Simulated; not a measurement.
# Pulling apart hcp Zr on a (10-10) plane

A periodic column of 10 atoms of hcp Zr on a (10-10) plane, 14.0 Å high with a cross-section of 16.71 Å², is opened rigidly by δ between two planes (Zr and Zr) that lie 1.87 Å apart in the crystal; no atom relaxes. E is the energy per area over the closed crystal. It reaches 3.23 J/m² at δ = 3.5 Å and 3.386 J/m² at 7 Å, which is taken as W, the work of separation into unrelaxed faces. Rose's binding relation, made for metals, has E = W·[1 - (1 + t)·exp(-t)] with t = δ/λ, so each row gives a t, and t should be a line through zero in δ. At large t a small error in W moves t much: 1 % in W is about 0.05 at t = 3. Level of theory: PBE (plane waves to 420 eV, PAW). All rows share a 13×8×3 k mesh and Fermi-Dirac smearing of 0.1 eV (energies taken to zero smearing), without spin polarisation or spin-orbit coupling.

```
δ (Å)     t  E (J/m²)
-----  ----  --------
0.30   0.38     0.191
0.45   0.57     0.382
0.60   0.76     0.605
0.80   1.03     0.927
1.00   1.29     1.252
1.70      ?         ?
```

Fit t against δ with a straight line, and predict the withheld value at δ = 1.70.

With u = δ - 0.63, the rows have u = -0.33000, -0.18000, -0.03000, 0.17000, 0.37000. Means: u 0, t 0.806. About the means, the sum of products is 0.40160 and the sum of squares of u is 0.30800; the slope is their ratio. Least squares gives t = 0.806 + 1.304·u. Residuals (row less fit): 0.004, -0.001, -0.007, 0.002, 0.002; standard error 0.005 (degrees of freedom: 3). The slope gives λ = 0.77 Å, and the line's value at δ = 0 is -0.02, where the relation has zero. The relation's largest opening stress is W/(e·λ) = 3.386/(2.718 × 0.77) × 10 = 16 GPa; the steepest step between computed openings has 16 GPa. At the withheld row, u = 1.07000, so t = 0.806 + 1.304 × 1.07000 = 2.201. The calculation gives 2.23, 0.029 above the prediction (1.6 % of the range of t in the table). The row lies outside the fitted rows, so this is an extrapolation.

 Openings of 0.15, 1.3, 2.2 and 2.8 Å were run too and aren't shown. Only series are tabulated where E rises all the way to W of 0.6 J/m² or more and the shown t lie near a line through zero, so the table doesn't show how often the relation holds.

In energy, the predicted t means E = 3.386 × [1 - (1 + 2.20)·exp(-2.20)] = 2.19 J/m², against 2.21 J/m² from the run.

Each row is one calculation, so residuals can be the form's limits or numerical noise.
